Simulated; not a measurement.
Where the default PAW files enter, the runs use the earlier of the program's two default sets.

Given:

```
BP
1.0
    3.20471     0.00000     0.00000
    0.00000     3.20471     0.00000
    1.60235     1.60235     2.26607
B P
1 1
Direct
  0.00000   0.00000   0.00000
  0.75000   0.25000   0.50000
```

Space group of this cell: F-43m, zinc blende. The cell is taken as given.

Calculation: r2SCAN (plane waves, PAW).

The current runs along the normal of the first two printed vectors; no spin-orbit coupling. Scaled by the factor s: the length along the current (ions clamped). The meshes follow the cell: 14×14×14 and 10×10 across at s = 0.97, 14×14×14 and 10×10 across at s = 1.00, 12×12×12 and 10×10 across at s = 1.03.

| s | mean pressure (GPa) | slowest mid-gap decay constant κ (1/Å) |
|---|---|---|
| 0.97 | 6.0 | ? |
| 1.00 | 0.5 | 0.182 |
| 1.03 | -4.3 | 0.170 |

Take the slope of the slowest mid-gap decay constant κ against ln s from the two given rows, extrapolate to s = 0.97, and say what the run there gives.

Slope = (0.170 − 0.182) / ln 1.03 = -0.406 1/Å. The line gives 0.182 + (-0.406) × ln 0.97 = 0.194 1/Å. The run gives 0.192 1/Å, close to the line. Mid-gap is read on a grid of energies 0.06 to 0.08 eV apart, which alone can shift κ by about the remaining 0.002 1/Å, so this difference shows no curvature.
